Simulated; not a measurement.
Consider this model of amorphous Si20O46 on hcp Ru (0001). The frame is taken from a snapshot of dynamics held at 1485 K (mean kinetic temperature of the stretch 1501 K), run with the CHGNet potential and a short-range wall. O atoms were pushed apart under 1.9 Å during the dynamics, to hinder bonds among them. The film was packed at a set density and make-up, and crystal atoms are held in the hot stages. The stretch lasted under a few ps.

```
CELL_PARAMETERS angstrom
      8.16420     0.00000     0.00000
      0.00000     9.42721     0.00000
      0.00000     0.00000    21.21948
ATOMIC_POSITIONS crystal
  Ru 0.16015 0.11147 0.00632
  Ru 0.99895 0.34522 0.02117
  Ru 0.18332 0.55995 0.00993
  Ru 0.00291 0.82025 0.01034
  Ru 0.53088 0.03798 0.99833
  Ru 0.35220 0.31165 0.00771
  Ru 0.49740 0.59211 0.01016
  Ru 0.32704 0.84482 0.02333
  Ru 0.79880 0.06822 0.00218
  Ru 0.68895 0.32606 0.99855
  Ru 0.83642 0.57371 0.01593
  Ru 0.68273 0.79516 0.01841
  Ru 0.99362 0.14994 0.10724
  Ru 0.18063 0.39374 0.11504
  Ru 0.00605 0.63427 0.10988
  Ru 0.14649 0.90549 0.12033
  Ru 0.29330 0.11742 0.11278
  Ru 0.49600 0.40485 0.11238
  Ru 0.33476 0.66829 0.11272
  Ru 0.52710 0.92386 0.11678
  Ru 0.66551 0.17829 0.11765
  Ru 0.79742 0.39786 0.11592
  Ru 0.63507 0.65439 0.12756
  Ru 0.82537 0.90979 0.11700
  Ru 0.13862 0.08455 0.21747
  Ru 0.99730 0.33539 0.20839
  Ru 0.15140 0.56933 0.21544
  Ru 0.98855 0.81787 0.22683
  Ru 0.49898 0.08973 0.21331
  Ru 0.35075 0.32011 0.22891
  Ru 0.50289 0.55669 0.21900
  Ru 0.32863 0.84727 0.20430
  Ru 0.83994 0.06423 0.21220
  Ru 0.67957 0.31450 0.22876
  Ru 0.83864 0.57644 0.22157
  Ru 0.64666 0.83885 0.21442
  Ru 0.97818 0.19238 0.31831
  Ru 0.19137 0.42420 0.33748
  Ru 0.01991 0.67733 0.32645
  Ru 0.19995 0.92645 0.31041
  Ru 0.34073 0.18177 0.32534
  Ru 0.55585 0.46668 0.33011
  Ru 0.34153 0.64743 0.30406
  Ru 0.46491 0.90260 0.31794
  Ru 0.64835 0.17807 0.32708
  Ru 0.87403 0.48123 0.33959
  Ru 0.68039 0.71571 0.31267
  Ru 0.81602 0.96031 0.32749
  Si 0.64758 0.76082 0.59215
  Si 0.32790 0.08048 0.86883
  Si 0.27859 0.13198 0.57386
  Si 0.31009 0.42612 0.64945
  Si 0.66093 0.19878 0.56390
  Si 0.79156 0.02919 0.67133
  Si 0.15928 0.95322 0.66310
  Si 0.78575 0.80123 0.46527
  Si 0.07988 0.02649 0.45568
  Si 0.13196 0.71885 0.76924
  Si 0.26998 0.70392 0.58532
  Si 0.70608 0.44719 0.62723
  Si 0.07318 0.55225 0.47802
  Si 0.00373 0.92688 0.86748
  Si 0.67574 0.38148 0.84486
  Si 0.67818 0.05740 0.81389
  Si 0.16266 0.29742 0.77848
  Si 0.88406 0.31974 0.47615
  Si 0.31908 0.55127 0.85918
  Si 0.90054 0.46154 0.74650
  O  0.05407 0.21552 0.94580
  O  0.81019 0.17147 0.49842
  O  0.65087 0.23779 0.80274
  O  0.30427 0.68703 0.81004
  O  0.28411 0.63277 0.92181
  O  0.18681 0.83058 0.71398
  O  0.65728 0.75781 0.51810
  O  0.01531 0.21229 0.42695
  O  0.01065 0.41913 0.52112
  O  0.06398 0.57256 0.74504
  O  0.69610 0.90001 0.63750
  O  0.74530 0.01131 0.74730
  O  0.67370 0.37056 0.55782
  O  0.53836 0.30132 0.38548
  O  0.74240 0.61960 0.61227
  O  0.26189 0.30074 0.59116
  O  0.23414 0.14966 0.81088
  O  0.18584 0.42847 0.83209
  O  0.94319 0.91599 0.47831
  O  0.71135 0.15989 0.63257
  O  0.99357 0.79512 0.81420
  O  0.52256 0.98856 0.84589
  O  0.25517 0.33882 0.71175
  O  0.51364 0.41896 0.65655
  O  0.16757 0.51848 0.41420
  O  0.97742 0.29389 0.76418
  O  0.98373 0.02789 0.66002
  O  0.30317 0.07269 0.64924
  O  0.87233 0.06085 0.85117
  O  0.51156 0.47187 0.85038
  O  0.93991 0.82803 0.93020
  O  0.21104 0.65389 0.51924
  O  0.24150 0.57918 0.63877
  O  0.47566 0.13283 0.55149
  O  0.38906 0.18469 0.92290
  O  0.84874 0.40884 0.67573
  O  0.15524 0.85135 0.59219
  O  0.66617 0.85841 0.41267
  O  0.74071 0.49656 0.79025
  O  0.77898 0.36490 0.91168
  O  0.21988 0.94422 0.41223
  O  0.44345 0.78433 0.59070
  O  0.90826 0.63661 0.45724
  O  0.77792 0.40490 0.41573
  O  0.14198 0.10249 0.52117
  O  0.17206 0.97884 0.89958
```

Calculation: PBE, scalar-relativistic without spin-orbit coupling (plane waves to 420 eV, PAW). Sampling: a 2×2×1 Γ-centred mesh; Fermi-Dirac width 0.1 eV; no spin polarisation.

Q: What static pressure (without the ions' kinetic part) does the frame have on this sampling and cutoff?

A: 0.02 GPa

Q: List the forces that the calculation returns.

A: 
```
atom     Fx     Fy     Fz
----  -----  -----  -----
Ru1   -0.04  -3.69  -0.20
Ru2    0.48  -0.42  -1.46
Ru3   -0.05   0.57   0.71
Ru4    0.92  -0.50   4.55
Ru5   -2.77   1.33   0.76
Ru6    0.56   0.81   1.64
Ru7   -0.29  -0.90   1.28
Ru8    0.31  -0.49  -0.47
Ru9    2.72   0.26   1.37
Ru10  -1.01   0.63   0.82
Ru11  -0.26  -0.65   0.46
Ru12  -1.07   1.88   0.17
Ru13  -1.32   0.80   0.46
Ru14   0.42   0.79  -0.14
Ru15  -0.69   1.56   0.45
Ru16  -1.79  -1.25  -1.33
Ru17   4.30   4.30   0.07
Ru18  -0.68   0.29  -0.58
Ru19  -1.27  -1.47  -0.30
Ru20  -2.62  -0.60  -2.63
Ru21  -1.11  -2.96  -0.95
Ru22   2.96   3.06  -0.63
Ru23   3.05   0.01  -2.72
Ru24   1.77  -1.25  -1.46
Ru25   1.93  -0.24   0.53
Ru26  -0.06  -0.42   1.31
Ru27   0.98  -0.06   0.23
Ru28   0.11   1.12  -0.65
Ru29  -0.10  -1.27   0.70
Ru30  -1.30   1.36  -0.91
Ru31  -0.11  -0.17   0.00
Ru32   0.42  -1.58   2.78
Ru33  -1.84   1.39   0.99
Ru34  -0.31   1.11  -0.46
Ru35  -0.68  -0.05  -1.12
Ru36   1.91   0.42   0.78
Ru37   1.01   0.08  -0.33
Ru38  -0.12  -1.46  -2.23
Ru39   1.10   1.15  -0.89
Ru40  -4.75   0.79   1.59
Ru41  -0.67   0.18   0.07
Ru42  -0.70  -0.79  -0.25
Ru43   0.26   1.95   0.75
Ru44   3.97   0.84   0.02
Ru45   0.43  -0.67  -0.46
Ru46  -1.59  -2.86  -0.72
Ru47  -0.13  -2.57   1.30
Ru48   0.00  -0.50  -0.09
Si49  -2.30   1.93   2.01
Si50   1.43  -1.53   0.39
Si51   2.71   2.87   1.24
Si52   1.84  -5.76  -0.95
Si53  -1.57  -1.41  -4.67
Si54  -1.65  -1.30   1.41
Si55   1.06  -2.15  -3.72
Si56   4.16  -1.35  -0.44
Si57   0.64   1.86  -1.02
Si58   2.04   1.56   1.57
Si59  -0.96   3.06   1.25
Si60  -3.35   2.16   0.27
Si61   1.18   2.91   1.68
Si62  -3.21  -1.23   0.29
Si63  -0.28   0.26   0.15
Si64   3.00   4.30   0.56
Si65   4.13   1.72   1.18
Si66   1.15  -0.12  -3.44
Si67   2.09  -2.77  -3.15
Si68   0.88  -1.63   0.27
O69   -1.35   1.00   0.85
O70   -4.10  -0.60   4.41
O71   -0.30  -2.01   1.15
O72   -1.04   0.08  -1.41
O73   -0.35  -0.22   3.25
O74   -0.01   0.12   1.16
O75    1.29   0.76  -0.97
O76    0.70  -1.64  -0.94
O77   -1.21  -0.97  -1.02
O78   -3.38  -1.64  -1.21
O79    0.35  -2.25  -1.34
O80    0.10  -0.66  -3.26
O81    1.09   0.92   0.27
O82   -1.84  -1.50  -0.65
O83   -0.25  -1.50   1.10
O84   -0.22   2.72   1.15
O85   -0.20   0.60  -1.84
O86    1.15  -0.39   0.73
O87   -2.27  -1.48  -0.04
O88    1.20   0.19   1.99
O89    0.66   1.42   0.21
O90   -3.30   0.30   0.83
O91   -0.39   0.05   1.37
O92    1.32   1.23  -0.43
O93    0.83   0.15   0.96
O94   -3.02   1.35  -0.05
O95    0.03   0.66   0.74
O96   -1.70  -1.68  -0.36
O97   -0.65  -2.25   0.55
O98   -4.31   1.51   1.67
O99   -1.12   0.69  -4.02
O100  -1.60  -2.68  -2.98
O101  -0.35   1.45  -0.62
O102   1.35  -0.30  -0.96
O103   0.75  -0.07   0.71
O104   0.00   0.53  -0.49
O105  -0.22   0.29   2.76
O106   0.15   0.25  -2.93
O107   3.08   0.21  -0.88
O108  -1.06   0.15  -0.83
O109  -1.06   1.26   0.10
O110   1.55  -1.62   1.20
O111  -1.47   3.31   0.23
O112   1.82  -0.68   2.91
O113   1.11  -0.75   0.69
O114   2.97   0.47  -1.52
```
(forces in eV/Å)
